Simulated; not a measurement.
Structures of equal composition on the (0001) surface of wurtzite GaN (Ga plane on top): 2x2 cell from a buckled start; relaxed from the ideal Ga-terminated 1x1. The slabs share one bottom face, and each structure is named by its start. These are constructed structures in small cells; real faces may alloy, dewet or reconstruct in larger ones, and not all known structures of the face are among them. Slabs of about 14 Å with all that they carry, Fermi-Dirac smearing of 0.025 eV. Bottom of the slabs: H caps on 3 of 4 sites. Both slabs are 2x2 cells, so the one that starts from the ideal 1x1 positions can buckle too and isn't a flat 1x1 face, but it was held to threefold symmetry (P3m1), while the one from the buckled start had no symmetry to keep. Relaxed from the named starts with such symmetry as they have, on meshes of like density; energies extrapolated to zero smearing; no spin-orbit coupling, no U. Spin-polarised runs, if any, are marked in brackets, and their order is one that fits the cell; the others ran without spin. Where a second, spin-polarised start was run, the lower counts.

Host crystal: wurtzite GaN, with a band gap (PBE, scalar-relativistic without spin-orbit coupling).

The numbers are results of PBE (plane waves to 420 eV, PAW), not measurements.

Rank these by energy per 1x1 cell (lowest first), as PBE gives it.

2x2 cell from a buckled start (0.000 eV [spin, 0.9 μB a cell], no gap over 0.04 eV on the mesh), relaxed from the ideal Ga-terminated 1x1 (0.048 eV (like top atoms buckled by 0.7 Å) [spin, 0.9 μB a cell], no gap over 0.04 eV on the mesh)
